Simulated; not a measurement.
**CsPbCl3, response to strain**

The reference is CsPbCl3 in the cubic perovskite structure (space group Pm-3m, No. 221).

```
CELL_PARAMETERS angstrom
      5.61875     0.00000     0.00000
      0.00000     5.61875     0.00000
      0.00000     0.00000     5.61875
ATOMIC_POSITIONS crystal
  Cs 0.00000 0.00000 0.00000
  Pb 0.50000 0.50000 0.50000
  Cl 0.00000 0.50000 0.50000
  Cl 0.50000 0.50000 0.00000
  Cl 0.50000 0.00000 0.50000
```

Cartesian axes are those of the cell as printed.

Strains are applied to the cell and any free atomic positions relax; under biaxial strain the out-of-plane vector relaxes too.

Method: PBEsol (PAW, spin-orbit coupling left out).

| variant | band gap | volume per atom | gap character |
|---|---|---|---|
| base | 1.83 eV | 35.48 Å³ | direct at R |
| biaxial strain −0.35 %, plane normal [001], relaxed out of plane | … | 35.26 Å³ | direct at A |
| isotropic strain −1.23 % | 1.66 eV | 34.18 Å³ | direct at R |
| isotropic strain +1.32 % | … | 36.90 Å³ | direct at R |
| isotropic strain +1.77 % | … | 37.39 Å³ | direct at R |
| uniaxial strain ε_yy = −2.81 % | 1.61 eV | 34.48 Å³ | direct at A |
| uniaxial strain ε_yy = −2.33 % | 1.66 eV | 34.65 Å³ | direct at A |
| tensor shear ε_xy = +0.78 % | … | 35.48 Å³ | direct at T |

Some entries are withheld; estimate them.


- biaxial strain −0.35 %, plane normal [001], relaxed out of plane, band gap: 1.78 eV
- isotropic strain +1.32 %, band gap: 2.00 eV
- isotropic strain +1.77 %, band gap: 2.05 eV
- tensor shear ε_xy = +0.78 %, band gap: 1.80 eV

With Pb present, leaving out spin-orbit coupling can change the band edges. Stability against distortions was not tested. Many cubic perovskites are stable only at high temperature; tilts and polar distortions were not tested. This is not the structure that CsPbCl3 has at room temperature and ambient pressure. Labels are those of the standard path for the cell's own space group.
